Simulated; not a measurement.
Input and output of a self-consistent single point for a (100) slab of SiC (cut from a parent of space group no. 186; 16 atoms in the cell).

Method: LDA (PW92), PAW files made with PBE (plane waves).

The change in words: vacuum of 4 angstrom (first run: 14 Å). Reference geometry:
```xyz
16
Lattice="3.0735 0.0000 0.0000 0.0000 5.0453 0.0000 0.0000 0.0000 23.7597" Properties=species:S:1:pos:R:3 pbc="T T T"
Si     0.7200     2.5644     8.8011
Si     0.7501     5.0934     7.0337
Si     2.3120     2.5183    11.4756
Si     2.3214     5.0139     9.6759
Si     0.7890     2.5171    14.0559
Si     0.7732     4.9705    12.2498
Si     2.2858     2.5457    16.7736
Si     2.3366     5.0866    14.9111
C      0.7274     4.4837     8.7431
C      0.7578     1.8508     7.0336
C      2.3014     4.4453    11.4791
C      2.3733     1.8790     9.6797
C      0.7600     4.4516    14.0726
C      0.7499     1.9216    12.3370
C      2.3094     4.3092    16.7418
C      2.3206     1.8466    15.0143
```

Reference input (self-consistent single point, DFT, LDA (PW92), plane waves, PAW files made with PBE): basis.ecutwfc = 420 eV; kpoints.mp_grid.grid = 7 5 1; hamiltonian.xc = lda; hamiltonian.pseudopotentials = {kind: paw} (the program's default PAW files); scf.occupations.method = cold; scf.occupations.width = 0.05 eV; efield.axis = 3; efield.dipole_correction = true. This run's input differs from it in these lines:

Input:
```diff
@@ -4,20 +4,20 @@
     - [0.00000000, 5.04525000, 0.00000000]
-    - [0.00000000, 0.00000000, 23.75970000]
+    - [0.00000000, 0.00000000, 13.74005100]
   atoms:
-    - { symbol: Si, position: [0.23426100, 0.50827900, 0.37042100] }
-    - { symbol: Si, position: [0.24406700, 1.00955000, 0.29603600] }
-    - { symbol: Si, position: [0.75223100, 0.49915200, 0.48298600] }
-    - { symbol: Si, position: [0.75530600, 0.99379600, 0.40724000] }
-    - { symbol: Si, position: [0.25672600, 0.49891300, 0.59158400] }
-    - { symbol: Si, position: [0.25157600, 0.98518200, 0.51557200] }
-    - { symbol: Si, position: [0.74369900, 0.50458000, 0.70597000] }
-    - { symbol: Si, position: [0.76025100, 1.00818600, 0.62758000] }
-    - { symbol: C, position: [0.23667500, 0.88870000, 0.36798200] }
-    - { symbol: C, position: [0.24655000, 0.36683100, 0.29603000] }
-    - { symbol: C, position: [0.74878900, 0.88108800, 0.48313500] }
-    - { symbol: C, position: [0.77216600, 0.37243000, 0.40740100] }
-    - { symbol: C, position: [0.24728000, 0.88233500, 0.59228700] }
-    - { symbol: C, position: [0.24399000, 0.38087200, 0.51924000] }
-    - { symbol: C, position: [0.75138900, 0.85410100, 0.70463200] }
-    - { symbol: C, position: [0.75504300, 0.36600500, 0.63192500] }
+    - { symbol: Si, position: [0.23426100, 0.50827900, 0.27419900] }
+    - { symbol: Si, position: [0.24406700, 0.00955000, 0.14557000] }
+    - { symbol: Si, position: [0.75223100, 0.49915200, 0.46885000] }
+    - { symbol: Si, position: [0.75530600, 0.99379600, 0.33786700] }
+    - { symbol: Si, position: [0.25672600, 0.49891300, 0.65664100] }
+    - { symbol: Si, position: [0.25157600, 0.98518200, 0.52519800] }
+    - { symbol: Si, position: [0.74369900, 0.50458000, 0.85444000] }
+    - { symbol: Si, position: [0.76025100, 0.00818600, 0.71888600] }
+    - { symbol: C, position: [0.23667500, 0.88870000, 0.26998100] }
+    - { symbol: C, position: [0.24655000, 0.36683100, 0.14556000] }
+    - { symbol: C, position: [0.74878900, 0.88108800, 0.46910700] }
+    - { symbol: C, position: [0.77216600, 0.37243000, 0.33814600] }
+    - { symbol: C, position: [0.24728000, 0.88233500, 0.65785600] }
+    - { symbol: C, position: [0.24399000, 0.38087200, 0.53154100] }
+    - { symbol: C, position: [0.75138900, 0.85410100, 0.85212600] }
+    - { symbol: C, position: [0.75504300, 0.36600500, 0.72639900] }
 basis:
```

The program printed (abridged):

```
SCF iter   1: F=—  HF=-6820.031303 eV  |F-HF|=—  |Δ(HF+E_count)|=         —  Δρ=1.33e-1  dr2=5.36e1  ethr=3.10e-3  p=-0.022 e·Å  D=-1.86e-2 V/Å  ΔV_dip=0.26 eV  dr2_dipole=3.86e-2  V_vac-E_F(+/−)=1.47/2.72 eV  ⟨swp⟩=8.7  Hψ=4862  notcnv=0  defer=28
all-band conjugate gradients solve this SCF's bands
efield: sawtooth ramp at fractional position 0.9500 (placed from the atoms, in the widest stretch of the axis that holds none …
   [... lines left out ...]
WARN: efield: at this solve's end the planar-averaged density reaches 2.66e-1 e/Å³ inside the ramp window [0.8772, 0.1228] (bound 1e-5 e/Å³) …
SCF 1 converged in 16 iterations: F = -6805.067362 eV  dr2 = 4.50e-8
Stability not checked (fill_not_monotonic)
Free energy (F): -6805.067362 eV
Internal energy: -6805.063282 eV  (E = F + TS)
E sigma→0 (E₀):  -6805.066002 eV
Entropy (-TS):   -0.004080 eV (-0.255 meV/atom)
Fermi energy:    6.634053 eV
Dipole field:    D = 0.005214 V/Å  (p = 0.006139 e·Å, saw-weighted, corrected)
Work function:   Φ+ = withheld (plateau slope 1.7e1 eV/Å)   Φ− = withheld (plateau slope 1.7e1 eV/Å)
Levels:          The Fermi level and band energies are counted from a zero that moves with the ramp; work functions are not
   [... lines left out ...]
  atom  10  C      0.00050247     0.39550701     0.76909116
  atom  11  C      0.22905635    -1.39319996    -1.92962427
  atom  12  C     -1.92718375     0.43433994     0.91974310
  atom  13  C      0.79278018    -0.98894519    -0.86336597
  atom  14  C      0.60597782    -1.11668176    -0.61438765
  atom  15  C      0.03295929     1.28922300    -1.33876949
  atom  16  C      0.02068569     1.36929097    -1.10507986
```

The run converged in 16 iterations. Against the reference run the free energy drops by 9.0 meV/atom and the largest force hardly changes (3.209 to 3.207 eV/Å).

The starting cell comes from a database of computed structures (which also holds hypothetical and non-ambient phases and stackings), without a prior relaxation at this level. The slab is cut from that crystal, and its faces are unrelaxed. Its atoms were displaced at random. Spin polarisation is off, though cut faces can carry moments; the slab shows no gap. Forces in this geometry exceed 1 eV/Å.
